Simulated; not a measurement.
**Ca under a change: Ca → Lu**

Take Ca in the fcc (Cu type) structure (space group Fm-3m, No. 225; a = 5.5264 Å) as the base.

Perturbation: Lu takes the place of Ca on all its sites; the structure is relaxed again.

All numbers come from PBE (plane waves to 420 eV, PAW, scalar-relativistic without spin-orbit coupling), earlier PAW set. Γ-centred 16×16×16 mesh, Fermi–Dirac width 0.05 eV, for the changed cell.

| quantity | base | changed | shift |
|---|---|---|---|
| lattice parameter a | 10.443 bohr | 9.210 bohr | -1.233 bohr |
| space group | Fm-3m (No. 225) | Fm-3m (No. 225) | – |
| shortest interatomic distance | 7.385 bohr | 6.513 bohr | -0.872 bohr |
| band gap | zero | zero | – |

Final structure:

```
CELL_PARAMETERS angstrom
      0.00000     2.43696     2.43696
      2.43696     0.00000     2.43696
      2.43696     2.43696     0.00000
ATOMIC_POSITIONS crystal
  Lu 0.00000 0.00000 0.00000
```

Cost of the whole job for the changed cell (relaxation, final SCF and bands): roughly 28 core-seconds.

No phonon test of stability was made. As relaxed here, Lu is a hypothetical phase, not in the database extracts checked. The final runs are not spin-polarised.

The program is a first-principles code.
